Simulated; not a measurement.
We look at the energy change from cell B to cell A (1 Cu replaced by Ag, in a slab cell with 71 atoms a plane). Reaction: cell B + Ag (fcc) → cell A + Cu (fcc). Negative: the products are lower in energy.

Cell A: a layer of BN (P6₃/mmc), 72 atoms, hexagonal cell of 15.03 Å (195.8 Å²), symmetry P3m1 within 0.02 Å, 2.3 Å thick under 15 Å of vacuum, in-plane vectors held at the crystal's; planes from bottom to top: B35N36 | Ag, its two faces unlike (dipole correction applied); B missing from the crystal's sites; added, foreign or displaced atoms, above the top plane: AgN3 bound through N to 2 B at 1.42 Å; spin state with PBE: parallel moments, net moment 2.0 μB a cell, k-point mesh 2×2×1.
```yaml
crystal:
  lattice:
    - [15.03475, 0.00000, 0.00000]
    - [-7.51737, 13.02047, 0.00000]
    - [0.00000, 0.00000, 17.37826]
  atoms:
    - { symbol: B, position: [0.05485, 0.11055, 0.45747] }
    - { symbol: N, position: [0.11104, 0.05566, 0.45934] }
    - { symbol: B, position: [0.05470, 0.27756, 0.45956] }
    - { symbol: N, position: [0.10933, 0.22098, 0.46427] }
    - { symbol: B, position: [0.05488, 0.44472, 0.45698] }
    - { symbol: N, position: [0.10933, 0.38878, 0.46400] }
    - { symbol: B, position: [0.05551, 0.61130, 0.45454] }
    - { symbol: N, position: [0.11106, 0.55580, 0.45875] }
    - { symbol: B, position: [0.05539, 0.77789, 0.45365] }
    - { symbol: N, position: [0.11095, 0.72236, 0.45425] }
    - { symbol: B, position: [0.05552, 0.94461, 0.45494] }
    - { symbol: N, position: [0.11094, 0.88898, 0.45441] }
    - { symbol: B, position: [0.22220, 0.11152, 0.46549] }
    - { symbol: N, position: [0.27750, 0.05568, 0.45912] }
    - { symbol: B, position: [0.21856, 0.27510, 0.48254] }
    - { symbol: N, position: [0.27729, 0.22166, 0.47923] }
    - { symbol: B, position: [0.21858, 0.44392, 0.48224] }
    - { symbol: N, position: [0.25912, 0.37983, 0.50401] }
    - { symbol: B, position: [0.22220, 0.61109, 0.46491] }
    - { symbol: N, position: [0.27727, 0.55605, 0.47870] }
    - { symbol: B, position: [0.22200, 0.77778, 0.45456] }
    - { symbol: N, position: [0.27750, 0.72224, 0.45857] }
    - { symbol: B, position: [0.22200, 0.94465, 0.45479] }
    - { symbol: N, position: [0.27752, 0.88898, 0.45238] }
    - { symbol: B, position: [0.38858, 0.11061, 0.45708] }
    - { symbol: N, position: [0.44418, 0.05552, 0.44971] }
    - { symbol: B, position: [0.38945, 0.27510, 0.48266] }
    - { symbol: N, position: [0.44449, 0.22097, 0.46402] }
    - { symbol: N, position: [0.45379, 0.37963, 0.50462] }
    - { symbol: B, position: [0.38942, 0.61477, 0.48215] }
    - { symbol: N, position: [0.45369, 0.57453, 0.50411] }
    - { symbol: B, position: [0.38858, 0.77838, 0.45660] }
    - { symbol: N, position: [0.44449, 0.72392, 0.46352] }
    - { symbol: B, position: [0.38856, 0.94450, 0.44998] }
    - { symbol: N, position: [0.44418, 0.88909, 0.44941] }
    - { symbol: B, position: [0.55529, 0.11121, 0.44724] }
    - { symbol: N, position: [0.61085, 0.05563, 0.44425] }
    - { symbol: B, position: [0.55569, 0.27758, 0.45918] }
    - { symbol: N, position: [0.61091, 0.22232, 0.44936] }
    - { symbol: B, position: [0.55823, 0.44387, 0.48235] }
    - { symbol: N, position: [0.61227, 0.38876, 0.46373] }
    - { symbol: B, position: [0.55821, 0.61474, 0.48215] }
    - { symbol: N, position: [0.61158, 0.55598, 0.47861] }
    - { symbol: B, position: [0.55570, 0.77850, 0.45890] }
    - { symbol: N, position: [0.61228, 0.72390, 0.46360] }
    - { symbol: B, position: [0.55529, 0.94450, 0.44709] }
    - { symbol: N, position: [0.61093, 0.88900, 0.44922] }
    - { symbol: B, position: [0.72203, 0.11121, 0.44402] }
    - { symbol: N, position: [0.77761, 0.05562, 0.44474] }
    - { symbol: B, position: [0.72206, 0.27798, 0.44729] }
    - { symbol: N, position: [0.77760, 0.22239, 0.44452] }
    - { symbol: B, position: [0.72265, 0.44470, 0.45666] }
    - { symbol: N, position: [0.77774, 0.38908, 0.44957] }
    - { symbol: B, position: [0.72173, 0.61105, 0.46477] }
    - { symbol: N, position: [0.77757, 0.55577, 0.45844] }
    - { symbol: B, position: [0.72269, 0.77836, 0.45683] }
    - { symbol: N, position: [0.77759, 0.72220, 0.45867] }
    - { symbol: B, position: [0.72208, 0.94449, 0.44743] }
    - { symbol: N, position: [0.77776, 0.88907, 0.44986] }
    - { symbol: B, position: [0.88873, 0.11115, 0.44787] }
    - { symbol: N, position: [0.94415, 0.05547, 0.45033] }
    - { symbol: B, position: [0.88874, 0.27797, 0.44762] }
    - { symbol: N, position: [0.94420, 0.22229, 0.44992] }
    - { symbol: B, position: [0.88878, 0.44473, 0.44999] }
    - { symbol: N, position: [0.94417, 0.38909, 0.44984] }
    - { symbol: B, position: [0.88863, 0.61128, 0.45430] }
    - { symbol: N, position: [0.94432, 0.55577, 0.45216] }
    - { symbol: B, position: [0.88864, 0.77773, 0.45454] }
    - { symbol: N, position: [0.94430, 0.72234, 0.45403] }
    - { symbol: B, position: [0.88879, 0.94443, 0.45041] }
    - { symbol: N, position: [0.94433, 0.88894, 0.45256] }
    - { symbol: Ag, position: [0.38876, 0.44483, 0.57395] }
```

Cell B: a layer of BN (P6₃/mmc), 72 atoms, hexagonal cell of 15.03 Å (195.8 Å²), symmetry P3m1 within 0.02 Å, 1.7 Å thick under 15 Å of vacuum, in-plane vectors held at the crystal's; planes from bottom to top: B35N36 | Cu, its two faces unlike (dipole correction applied); B missing from the crystal's sites; added, foreign or displaced atoms, above the top plane: CuN3 bound through N to 2 B at 1.43 Å; spin state with PBE: parallel moments, net moment 2.0 μB a cell, k-point mesh 2×2×1.
```xyz
72
Lattice="15.0347 0.0000 0.0000 -7.5174 13.0205 0.0000 0.0000 0.0000 16.8614" Properties=species:S:1:pos:R:3 pbc="T T T"
B     -0.0074     1.4385     7.9466
N      1.2511     0.7256     7.9677
B     -1.2663     3.6126     7.9942
N     -0.0197     2.8751     8.0703
B     -2.5196     5.7899     7.9432
N     -1.2817     5.0609     8.0680
B     -3.7604     7.9592     7.8912
N     -2.5078     7.2363     7.9634
B     -5.0151    10.1286     7.8726
N     -3.7623     9.4053     7.8817
B     -6.2664    12.2999     7.8943
N     -5.0151    11.5752     7.8836
B      2.5024     1.4539     8.0701
N      3.7535     0.7255     7.9675
B      1.2140     3.5803     8.3691
N      2.5024     2.8904     8.2982
B     -0.0543     5.7769     8.3671
N      1.0537     4.9525     8.7443
B     -1.2515     7.9557     8.0657
N     -0.0075     7.2376     8.2945
B     -2.5091    10.1266     7.8919
N     -1.2567     9.4034     7.9633
B     -3.7638    12.2998     7.8941
N     -2.5106    11.5746     7.8576
B      5.0120     1.4384     7.9459
N      6.2619     0.7220     7.8265
B      3.7909     3.5801     8.3695
N      5.0244     2.8750     8.0700
N      3.9512     4.9522     8.7455
B      1.2340     8.0085     8.3661
N      2.5021     7.4615     8.7431
B     -0.0100    10.1368     7.9423
N      1.2403     9.4292     8.0661
B     -1.2583    12.2975     7.8273
N     -0.0056    11.5776     7.8245
B      7.5137     1.4471     7.7925
N      8.7665     0.7247     7.7449
B      6.2710     3.6125     7.9937
N      7.5157     2.8939     7.8291
B      5.0589     5.7767     8.3675
N      6.2863     5.0609     8.0681
B      3.7703     8.0083     8.3661
N      5.0119     7.2373     8.2946
B      2.5023    10.1401     7.9913
N      3.7642     9.4291     8.0666
B      1.2483    12.2990     7.7913
N      2.5023    11.5774     7.8277
B     10.0197     1.4482     7.7386
N     11.2729     0.7247     7.7459
B      8.7676     3.6190     7.7919
N     10.0197     2.8953     7.7453
B      7.5242     5.7898     7.9429
N      8.7697     5.0657     7.8245
B      6.2560     7.9556     8.0659
N      7.5123     7.2362     7.9633
B      5.0145    10.1368     7.9431
N      6.2611     9.4033     7.9639
B      3.7563    12.2991     7.7921
N      5.0101    11.5776     7.8258
B     12.5257     1.4471     7.7939
N     13.7774     0.7220     7.8279
B     11.2717     3.6190     7.7926
N     12.5236     2.8939     7.8303
B     10.0197     5.7906     7.8260
N     11.2696     5.0657     7.8251
B      8.7649     7.9592     7.8909
N     10.0196     7.2366     7.8556
B      7.5136    10.1266     7.8921
N      8.7668     9.4052     7.8814
B      6.2629    12.2976     7.8284
N      7.5151    11.5746     7.8581
Cu     2.5023     5.7892     9.4727
```

Reference: Cu (fcc, Fm-3m), 1 atom in the cell; spin state with PBE: run without spin, k-point mesh 28×28×28 on the run's own vectors. Conventional cell: a = 3.562 Å, b = 3.562 Å, c = 3.562 Å, α = 90.00°, β = 90.00°, γ = 90.00°.

Reference: Ag (fcc, Fm-3m), 1 atom in the cell, k-point mesh 26×26×26 on the run's own vectors. Conventional cell: a = 4.0734 Å, b = 4.0734 Å, c = 4.0734 Å, α = 90.00°, β = 90.00°, γ = 90.00°.

Plane-wave PAW calculations with the program, its PAW set soft_1, cutoff 420 eV, 500 eV for r2SCAN. The structures are at rest with PBE+D3(BJ), within the held lattices; other levels are single points on them. HSE06 runs on coarser k-point meshes, mended by the PBE difference between the two meshes. Some cells are metallic or hold partly filled levels, where a hybrid on a coarse mesh is less sure. Neutral cells; Fermi-Dirac smearing of at most 0.10 eV in the solids, energies taken to zero width. The lattices are those relaxed with PBE+D3(BJ), so at other levels the solids can be strained, which adds to the spread. Larger cells are relaxed from a start prepared with the learned potential CHGNet, on a coarser mesh till forces fall under 0.03 eV/Å, which some starts already meet. A dispersion term (D3(BJ), or D4 for r2SCAN) was computed beside these levels and is taken off wherever the name lacks it. Space groups of crystals are read within 0.01 Å. Static lattices, no vibrational contributions. Cells are local rest points, mostly with their start's symmetry. No Hubbard U is applied. No search over spin orders was made beyond those shown. No correction for cell size.

**Question.** Give the value at the level r2SCAN+D4.

**Answer.** 1.78 eV, for cell B + Ag (fcc) → cell A + Cu (fcc).

**Question.** List the value at the remaining levels and say how far they part.

**Answer.** 
| Functional | value (eV) | less r2SCAN+D4 |
|---|---|---|
| PBE | 1.57 | -0.21 |
| PBE+D3(BJ) | 1.52 | -0.26 |
| r2SCAN | 1.80 | 0.02 |
| HSE06 | 1.81 | 0.03 |

The levels shown span 0.29 eV, from PBE+D3(BJ) (1.52) to HSE06 (1.81).
